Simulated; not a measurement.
```xyz
36
Lattice="3.8935 0.0000 0.0000 -1.9468 3.3719 0.0000 0.0000 0.0000 59.2107" Properties=species:S:1:pos:R:3 pbc="T T T"
Ga     0.0000     0.0000    -0.0623
P      0.0000     0.0000     2.3189
Ga     0.0000     2.2479     3.1128
P      0.0000     2.2479     5.4998
Ga     1.9468     1.1240     6.2932
P      1.9468     1.1240     8.6795
Ga     0.0000     0.0000     9.4726
P      0.0000     0.0000    11.8588
Ga     0.0000     2.2479    12.6520
P      0.0000     2.2479    15.0382
Ga     1.9468     1.1240    15.8314
P      1.9468     1.1240    18.2176
Ga     0.0000     0.0000    19.0108
P      0.0000     0.0000    21.3972
Ga     0.0000     2.2479    22.1905
P      0.0000     2.2479    24.5783
Ga     1.9468     1.1240    25.3694
As     1.9468     1.1240    27.8492
Ga     0.0000     0.0000    28.7507
As     0.0000     0.0000    31.2250
Ga     0.0000     2.2479    32.1274
As     0.0000     2.2479    34.6024
Ga     1.9468     1.1240    35.5051
As     1.9468     1.1240    37.9801
Ga     0.0000     0.0000    38.8828
As     0.0000     0.0000    41.3579
Ga     0.0000     2.2479    42.2606
As     0.0000     2.2479    44.7356
Ga     1.9468     1.1240    45.6383
As     1.9468     1.1240    48.1134
Ga     0.0000     0.0000    49.0162
As     0.0000     0.0000    51.4913
Ga     0.0000     2.2479    52.3940
As     0.0000     2.2479    54.8688
Ga     1.9468     1.1240    55.7711
As     1.9468     1.1240    58.2444
```

Methods: PBE (plane waves to 420 eV, PAW); r2SCAN (plane waves to 500 eV, PAW); HSE06 (plane waves to 420 eV, PAW); HSE06 with spin-orbit coupling (plane waves to 420 eV, PAW). Geometries and values that name no level are of the first. Values not marked SOC have no spin–orbit coupling; PBE gaps are too small against experiment. Its k-point mesh 9×9×1, Fermi–Dirac width 0.01 eV. HSE06 ran on meshes of its own (6×6×1, 6×6×2); its edges and gaps are taken over the mesh and over extra points off it, mostly where PBE has its edges.

Task: This cell holds two materials in layers. Name them, and give its gap and band alignment.

Result: A (111) superlattice of 8 double layers of GaP and 10 of GaAs (both in the zinc blende type), in-plane lattice that of GaP; the cell holds Ga18P8As10. Offsets are the edge of GaAs less that of GaP.
```
Item                                                                                     Result
------------------------------------------------------------------------  ---------------------
strain of bulk GaAs held on this lattice, in plane and along the normal   -4.16 %, then +1.83 %
PBE gap of the superlattice over the mesh and listed points off it                      0.54 eV
slope of the mean potential energy in GaP                                        -0.6 MV/cm × e
slope of the mean potential energy in GaAs                                       +0.4 MV/cm × e
HSE06 gap of the superlattice over the mesh and listed points off it                    1.39 eV
r2SCAN gap of the superlattice over the mesh and listed points off it                   1.00 eV
HSE06+SOC gap of the superlattice over the mesh and listed points off it                1.27 eV
valence offset, GaAs less GaP (PBE)                                                    +0.67 eV
conduction offset, GaAs less GaP (PBE)                                                 -0.57 eV
alignment (PBE)                                                             type I (straddling)
valence offset, GaAs less GaP (HSE06 edges on the PBE line-up)                         +0.70 eV
conduction offset, GaAs less GaP (HSE06 edges on the PBE line-up)                      -0.44 eV
alignment (HSE06 edges on the PBE line-up)                                  type I (straddling)
```
